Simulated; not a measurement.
**NiAgO2: element substitutions**

Base system: NiAgO$_{2}$ (space group P6_3/mmc, No. 194; ferromagnetic; a cell from a computed database, its experimental status unchecked).

```yaml
crystal:
  lattice:
    - [2.90217, 0.00000, 0.00000]
    - [-1.45108, 2.51335, 0.00000]
    - [0.00000, 0.00000, 12.17428]
  atoms:
    - { symbol: Ni, position: [0.00000, 0.00000, 0.50000] }
    - { symbol: Ni, position: [0.00000, 0.00000, 0.00000] }
    - { symbol: Ag, position: [0.66667, 0.33333, 0.75000] }
    - { symbol: Ag, position: [0.33333, 0.66667, 0.25000] }
    - { symbol: O, position: [0.33333, 0.66667, 0.42105] }
    - { symbol: O, position: [0.66667, 0.33333, 0.57895] }
    - { symbol: O, position: [0.66667, 0.33333, 0.92105] }
    - { symbol: O, position: [0.33333, 0.66667, 0.07895] }
```

Each row replaces one element on all its sites; cell and atoms are relaxed.

Calculations: PBEsol (PAW; 420 eV plane waves; no SOC).

```
variant  magnetic state  volume per atom
-------  --------------  ---------------
base      ferromagnetic         11.10 Å³
Ag → Fe               …                …
O → S      non-magnetic                …
O → Te     non-magnetic                …
```

What belongs in the blanks?


- Ag → Fe, magnetic state: ferrimagnetic
- Ag → Fe, volume per atom: 10.04 Å³
- O → S, volume per atom: 16.88 Å³
- O → Te, volume per atom: 24.03 Å³

Stability against distortions was not tested. As relaxed here, NiAgS2 and NiAgTe2 are hypothetical phases, not in the database extracts checked. The FeNiO2 cell is hypothetical too, made by putting Fe on the Ag sites. All runs started with parallel moments: Ag → Fe turned ferrimagnetic, with Ni opposite to Fe, while O → S and O → Te lost their moments. No Hubbard U is applied and the magnetic state is the run's own (FeNiO2 ferrimagnetic; NiAgO2 ferromagnetic); other magnetic orders, such as Ni layers of opposite spin in this same cell, were not tried and can change the volume. Spin-polarised in the final run: FeNiO2 and base; the other runs are not.
